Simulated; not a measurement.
MoN: response to strain

Start from MoN in the rock salt structure (space group Fm-3m, No. 225; a = 4.337 Å; a model cell, its experimental status unchecked; relaxed with 0.1 eV smearing). Axes: x, y, z lie along the cube axes.

Strains are applied to the cell and any free atomic positions relax; under biaxial strain the out-of-plane vector relaxes too.

Levels (PAW): PBE (420 eV, without spin-orbit coupling); PBEsol (420 eV, no spin-orbit coupling).

The base cell above is that of PBE; each level relaxes its own structures.

Notes on the quantities. energy relative to the base: free energy F.

| case | energy relative to the base, PBE | energy relative to the base, PBEsol |
|---|---|---|
| biaxial strain −3.13 %, plane normal [001], relaxed out of plane | +43 meV/atom | +48 meV/atom |
| biaxial strain −1.23 %, plane normal [001], relaxed out of plane | +6.3 meV/atom | +7.0 meV/atom |
| biaxial strain +1.24 %, plane normal [001], relaxed out of plane | +5.8 meV/atom | +6.4 meV/atom |
| biaxial strain +1.28 %, plane normal [001], relaxed out of plane | +6.2 meV/atom | +6.9 meV/atom |
| biaxial strain +1.29 %, plane normal [001], relaxed out of plane | +6.3 meV/atom | +7.0 meV/atom |
| biaxial strain +1.24 %, plane normal [110], relaxed out of plane | +1.0 meV/atom | +1.4 meV/atom |
| biaxial strain +3.75 %, plane normal [110], relaxed out of plane | +9.1 meV/atom | +12 meV/atom |
| strain tensor (xx, yy, zz, yz, xz, xy) = (−1.46, +2.29, −1.44, +0.08, +0.22, −0.80) % | +10 meV/atom | +12 meV/atom |
| strain tensor (xx, yy, zz, yz, xz, xy) = (+0.81, +1.73, −0.17, +0.59, +0.02, +1.48) % | +5.5 meV/atom | +6.2 meV/atom |
| strain tensor (xx, yy, zz, yz, xz, xy) = (−1.10, −2.93, +1.26, −1.16, −0.54, +1.62) % | +19 meV/atom | +21 meV/atom |

PBE lies below PBEsol in every row, by 0.4 meV/atom to 4.9 meV/atom. Near ties aside, they put the cases in the same order.

A biaxial case was relaxed in a doubled cell and then solved in the primitive one. Whether these cells are dynamically stable was not tested. All final runs are without spin polarisation. An odd electron count without spin: MoN.
